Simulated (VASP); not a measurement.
# SrTe: transverse stress against strain

SrTe (rock salt, Fm-3m, 37.994 Å³/atom and stress up to 0.01 GPa in the relaxed cell, cube axes along x, y and z) under an equal strain ε along x and y, with z held. PBE in VASP (plane waves, PAW), 480 eV, 8×8×8 Γ-centred mesh, Gaussian smearing 0.05 eV; ions are relaxed, or left where forces stay under 0.02 eV/Å, within the symmetry of each cell. Stress is positive for a compressed cell.

Here s stands for strain and y for stress zz.

```
strain (%)  stress zz (GPa)
----------  ---------------
-1.50                  0.34
-1.00                  0.23
-0.50                  0.11
0.00                   0.00
0.50                  -0.11
1.00                  -0.21
1.50                  -0.32
3.00                      ?
```

Taking a straight line for y over the 7 complete rows: Means: s 0, y 0.006. About the means, the sum of products is -1.5400 and the sum of squares of s is 7.0000; the slope is their ratio. Least squares gives y = 0.006 - 0.2200·s. Residuals (row less fit): 0.004, 0.004, -0.006, -0.006, -0.006, 0.004, 0.004; standard error 0.006 (degrees of freedom: 5). The slope gives the elastic constant 2C12 = 22.0 ± 0.2 GPa (± standard error of the fit, which holds the terms cut off).

Problem. Predict the withheld y at s = 3.00 from the fit, and compare with the calculation.

Solution. y = 0.006 - 0.2200 × 3.0 = -0.654 GPa. The calculation gives -0.64 GPa, 0.014 GPa above the prediction (1.4 % of the range of y in the table). The row lies outside the fitted rows, so this is an extrapolation. The scatter of the fitted rows lies at the last printed digit.

Spin-orbit coupling is left out, which can shift these values for the heavy elements here. Rows are the converged runs of the series near zero and its far end, less any whose ions stayed unrelaxed beside relaxed ones; series whose fitted rows scatter by over a few per cent of the range, as at a crossing or softening among them, aren't shown in this form. Most that stay on the fit to the last digits aren't either.
